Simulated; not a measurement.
The parent structure is Mo in the diamond structure (space group Fd-3m, No. 227; a = 5.6874 Å; a hypothetical phase, not in the database extracts checked). Axes: x, y, z lie along the cube axes.

(Cell as relaxed with PBE.)

Levels (PAW): PBE (420 eV, no SOC); PBEsol (420 eV, spin-orbit coupling left out).

Each level relaxes its own structure.

```csv
base,PBE,PBEsol
volume per atom,23.00 Å³,22.08 Å³
lattice parameter a,10.748 bohr,10.603 bohr
band gap,zero,zero
```

It is then changed as follows: a free-standing slab of 7 layers (14 atoms, 2 a layer) is cut normal to [110], with 15 Å of vacuum and the in-plane cell held at bulk.

```tsv
quantity	PBE	PBEsol
shortest interatomic distance	4.073 bohr	4.014 bohr
band gap	zero	zero
```

PBE's shortest interatomic distance lies 0.0596 bohr above PBEsol's (1.5 %); the two agree on the band gap. Neither level is exact; PBEsol is the comparison here, not a measurement.

Whether these cells are dynamically stable was not tested. All final runs are without spin polarisation.
